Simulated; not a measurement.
The parent structure is KNbO3 in the cubic perovskite structure (space group Pm-3m, No. 221; a = 3.9963 Å). Axes: x, y, z lie along the cube axes.

Level of theory: r2SCAN (PAW; 500 eV plane waves; scalar-relativistic without spin-orbit coupling), earlier PAW set.

Strains are applied to the cell and any free atomic positions relax; under biaxial strain the out-of-plane vector relaxes too.

One change was made to it. Results:

The band gap decreases by 0.38 eV (1.95 eV → 1.57 eV); the energy increases by 165 meV/atom.

Task: Which of these changes matches the shifts?
(A) biaxial strain +0.66 %, plane normal [001], relaxed out of plane
(B) isotropic strain −1.17 %
(C) isotropic strain +5.32 %
(D) biaxial strain −0.99 %, plane normal [001], relaxed out of plane

Result: C, isotropic strain +5.32 %. For comparison, the band gap in the other runs: isotropic strain −1.17 % gives 2.04 eV; biaxial strain +0.66 %, plane normal [001], relaxed out of plane gives 1.91 eV; biaxial strain −0.99 %, plane normal [001], relaxed out of plane gives 1.98 eV.

No phonon test of stability was made. Many cubic perovskites are stable only at high temperature; tilts and polar distortions were not tested. This is not the structure that KNbO3 has at room temperature and ambient pressure.
